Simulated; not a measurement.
Worked example: self-consistent single point of a sheet of PbI2 (3 atoms in the cell) in the unnamed code.

Method of the run: HSE06, default PAW files made with PBE (plane waves; the unnamed code).

```xyz
3
Lattice="4.4894 0.0000 0.0000 -2.2447 3.8879 0.0000 0.0000 0.0000 17.7422" Properties=species:S:1:pos:R:3 pbc="T T T"
Pb     0.0000     0.0000     8.8711
I      0.0000     2.5920    10.7422
I      2.2447     1.2960     7.0000
```

Reference input (self-consistent single point, DFT, PBEsol, plane waves, default PAW files made with PBE): basis.ecutwfc = 30.9 Ry; kpoints.mp_grid.grid = 7 7 1; hamiltonian.xc = pbesol; hamiltonian.pseudopotentials = {kind: paw} (the program's default PAW files); scf.occupations.method = methfessel_paxton; scf.occupations.width = 0.0147 Ry. This run's input differs from it in these lines:

Unnamed-code input:
```diff
@@ -10,8 +10,8 @@
 basis:
-  ecutwfc: 30.9 Ry
+  ecutwfc: 21.7 Ry
 kpoints:
   mp_grid:
-    grid: [7, 7, 1]
+    grid: [5, 5, 1]
 hamiltonian:
-  xc: pbesol
+  xc: hse06
   pseudopotentials:
```

Output, abridged:

```
   [... inner SCF lines left out ...]
SCF 1 stopped early in 3 iterations: F = -26933.920032 eV  dr2 = 5.16e-4
Functional: x = pbe(κ = 0.804, μ = 0.2195149727645171) + 0.25 (exact − pbe) at short range (hse, ω = 0.20786987370883472 Å⁻¹), c = pbe(β = 0.06672455060314922); HSE06 as pw.x's `hse` composes it (authors' and Libxc's form: `xc: wpbeh`)
Exchange kernel: α = 0.2500, screened, ω = 0.2079 Å⁻¹, Wigner–Seitz truncation, v(0) = 1044.8051 eV·Å³, q-mesh 5×5×1, nearest image of the exchange supercell L = 17.74 Å, pair-density grid 24×24×80, without the augmentation charges, whose exchange [...]
SCF 2 stopped early in 7 iterations: F = -26946.977026 eV  dr2 = 4.06e-7
hybrid outer 1: dexx = +7.604e-3 eV, tail = 3.84e-5 eV
Exchange kernel: α = 0.2500, screened, ω = 0.2079 Å⁻¹, Wigner–Seitz truncation, v(0) = 1044.8051 eV·Å³, q-mesh 5×5×1, nearest image of the exchange supercell L = 17.74 Å, pair-density grid 24×24×80, without the augmentation charges, whose exchange [...]
SCF 3 converged in 5 iterations: F = -26946.976784 eV  dr2 = 4.98e-10
hybrid outer 2: dexx = +3.967e-7 eV, tail = 1.40e-8 eV, Δε = 2.26e-3 eV (about 6.64e-5 eV left of the loop's levels), ΔF = 6.42e-3 eV/Å (tail 8.68e-4)
hybrid SCF converged: 2 outer / 12 inner (+3 warm-up), last move |dexx| = 3.97e-7 eV, tail = 1.40e-8 eV
Stability not checked (fock_operator)
Free energy (F): -26946.976784 eV
Frozen-core exchange: fock
Internal energy: -26946.976784 eV  (E = F + TS)
E sigma→0 (E₀):  -26946.976784 eV
Fermi energy:    -0.580034 eV
--- Forces (eV/Å), atoms counted from 1 ---
  atom   1  Pb     0.00000000     0.00000000     0.00000000
  atom   2  I      0.00000000     0.00000000     0.21301468
  atom   3  I     -0.00000000    -0.00000000    -0.21301468
--- Stress (GPa, compression-positive) ---
        0.694694       0.000000       0.000000
        0.000000       0.694694      -0.000000
        0.000000      -0.000000       0.409488
  P = ⅓ Tr σ = 0.5996 GPa (5.996 kbar)
  The stress holds the Pulay correction. Without it, at fixed plane waves, as pw.x and ABINIT print it: P = -0.8385 GPa
```

The run converged, with 15 iterations in all over 3 SCF loops. Against the reference run the largest force goes from 0.069 to 0.213 eV/Å and the gap on the mesh goes from 2.485 to 3.328 eV.

The starting cell was generated: these elements placed on a structure prototype, without a prior relaxation; it need not be a known phase or ordering of this composition. Its lattice was rescaled in the plane by a random factor within 2.5 % of one. Spin-orbit coupling is off. The cutoff lies below the one recommended for these files.

Cost on one core of a shared machine: roughly 90 s.
